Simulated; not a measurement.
Cell and atoms of amorphous Zr$_{20}$O$_{42}$Ti:

```
TiZr20O42
1.0
    9.33969     0.00000     0.00000
    0.00000     9.33969     0.00000
    0.00000     0.00000     9.33969
Zr O Ti
20 42 1
Cartesian
  7.57848   6.43944   6.71473
  1.57722   0.58842   1.43441
  2.90854   6.43286   2.19151
  0.70361   1.66038   4.50528
  4.18343   3.27784   2.96095
  4.77334   0.30756   1.64738
  9.12602   0.26099   7.86295
  5.97575   1.92432   8.22046
  7.01787   3.48691   4.93866
  0.67950   4.47524   2.60408
  7.85675   2.16528   1.95858
  6.19774   0.27438   4.75272
  0.11391   7.69741   4.45718
  8.56154   7.37555   0.76293
  6.24583   6.51027   3.12225
  5.23459   5.59997   9.28301
  3.16846   0.50560   7.41005
  4.11923   6.98413   6.00018
  1.54474   6.24077   8.09868
  3.07741   3.48831   6.04223
  7.66480   8.29283   8.04483
  5.96537   8.50389   2.89485
  8.19625   2.05748   8.41124
  8.86108   0.11587   1.15240
  4.80224   5.33029   2.06916
  6.57486   1.79559   6.17217
  8.61153   3.93038   1.12118
  3.34495   1.77779   1.66458
  0.22098   6.65334   6.19305
  1.47007   6.24137   3.68450
  0.01125   0.15083   5.86232
  5.85736   3.77075   8.97353
  2.61050   7.89452   7.01852
  4.16855   2.39067   7.32040
  6.78454   5.53283   4.84884
  2.37171   3.05506   4.16200
  4.65489   0.34319   8.80601
  9.01685   3.66057   4.28625
  7.71610   4.27219   6.83369
  0.77491   7.98679   8.80699
  3.07502   8.43301   1.62942
  4.65250   9.02038   5.96003
  4.23616   6.82284   4.01168
  6.56165   6.74871   0.92919
  8.34155   6.90751   2.85126
  6.35621   1.39394   0.90992
  7.87680   1.38627   3.89408
  7.34911   7.92583   5.13604
  4.95454   1.36099   3.50480
  1.67475   0.95584   8.76846
  1.94415   1.72883   6.20763
  4.75134   3.76170   4.92208
  2.89838   5.42141   6.57165
  3.30331   6.15313   9.30954
  0.94616   6.16459   1.16650
  8.54963   5.87291   8.55639
  1.18724   9.24002   3.53563
  6.46752   3.46599   2.89585
  2.56777   4.35787   2.03263
  1.08963   4.11414   7.98197
  0.66804   2.20769   2.35753
  5.55008   6.39378   7.36544
  8.72832   3.94526   8.43086
```

Methods: PBE, scalar-relativistic without spin-orbit coupling; r2SCAN, scalar-relativistic without spin-orbit coupling; HSE06, scalar-relativistic without spin-orbit coupling. Neutral PBE cell, which sets geometry, pressure and energy: sampling: a 2×2×2 Γ-centred mesh; Fermi-Dirac width 0.02 eV; no spin polarisation. Exact exchange is cut at the faces of this 9 Å cell, which leaves hybrid gaps a finite-size error.

Preparation: random packing, a CHGNet melt and quench, and a DFT relaxation. O atoms were pushed apart during the dynamics, to hinder bonds among them. The hot cell started wider than the set density and was brought back towards it in steps. It is the lowest in DFT energy of 2 quenches. It is a model cell: composition and starting density were chosen by hand, and all elements were melted together. No dispersion term was used. The simulated quench is rapid and tends to freeze in more defects than a deposited or slowly cooled glass has. A cell of this size samples the disorder only roughly. The volume was free in the relaxation, at fixed shape. Cycles of charging lowered its energy after that relaxation.

Question: Give the pressure, the energy against reference phases and the spacing of the highest filled and lowest empty levels.

Answer: 
```json
{
  "Pressure on a 2×2×2 Γ-centred mesh": "0.85 GPa",
  "Largest force and stress component on that mesh (the relaxation ran on the zone centre alone)": "0.10 eV/Å and 2.0 GPa",
  "Energy relative to monoclinic ZrO2 + anatase TiO2 (lowest mix at this level among the phases computed, not always the ambient ones)": "0.151 eV/atom",
  "Level gap on a 2×2×2 Γ-centred mesh (PBE)": "3.37 eV",
  "Level gap at the zone centre (PBE)": "3.44 eV",
  "Level gap at the zone centre (r2SCAN)": "3.83 eV",
  "Level gap at the zone centre (HSE06)": "5.09 eV",
  "Distance between the nearest levels spread over more than a fifth of the atoms or a third of the atoms of their main element (six at least) (PBE, zone centre)": "3.65 eV"
}
```

Question: At PBE and the zone centre, how localised are the states just below and above the Fermi level (participation number: the atoms over which a state spreads)?

Answer: The highest filled state is spread over 18.0 atoms' worth, largest on O36, with weights by element (charge in smoothed Voronoi cells) O 0.94, Zr 0.06, Ti 0.00. The lowest empty state is spread over 2.5 atoms' worth, largest on Ti63, with weights by element (charge in smoothed Voronoi cells) Ti 0.62, O 0.23, Zr 0.15.

At PBE the levels at the empty edge of the gap are localised (band-tail or defect states).

Neighbours within Zr-Zr 3.41 Å, Zr-O 2.56 Å, Zr-Ti 3.27 Å, O-O 1.58 Å, O-Ti 2.49 Å, Ti-Ti 3.12 Å count as bonded. Two cations that share two anions don't count as bonded, nor two that share one unless they lie closer than Zr-Zr 3.32 Å, Zr-Ti 3.18 Å, Ti-Ti 3.04 Å.

Added carriers, by PBE, scalar-relativistic without spin-orbit coupling on the zone centre alone. Charged cells keep the cell fixed and stand in a uniform background, with no image correction, at a width of 0.01 eV; where the count is odd the moment is locked at 1 μB, unless the neutral cell bore moments. Each starts from the undistorted neutral geometry alone. PBE's self-interaction favours spread-out carriers, so it can miss traps that a hybrid finds.

Question: What happens at PBE when the cell takes an extra electron and the atoms relax?

Answer: Relaxation lowers the charged cell by 0.23 eV. The largest moves are O41 0.18 Å, O22 0.16 Å, O25 0.13 Å, Zr6 0.13 Å. The level that holds the added charge spreads over 12.3 atoms' worth, most on Zr3 (weight 0.19): a partly localised carrier. No bond crosses its cut-off with a change of over 0.15 Å (metal-metal contacts aside). Made neutral again at that geometry, the cell lies +0.55 eV from the neutral start.

Question: What happens at PBE when the cell takes a hole and the atoms relax?

Answer: Relaxation lowers the charged cell by 0.32 eV. The largest moves are O55 0.38 Å, O56 0.21 Å, Zr10 0.20 Å, O45 0.19 Å. The level that was emptied spreads over 3.3 atoms' worth, most on O55 (weight 0.40): a localised (trapped) carrier, which neighbours of that atom can share. Bonds broken: Zr9-O47, Zr19-O55. Bonds formed: Zr10-O36. Made neutral again at that geometry, the cell lies +0.97 eV from the neutral start.
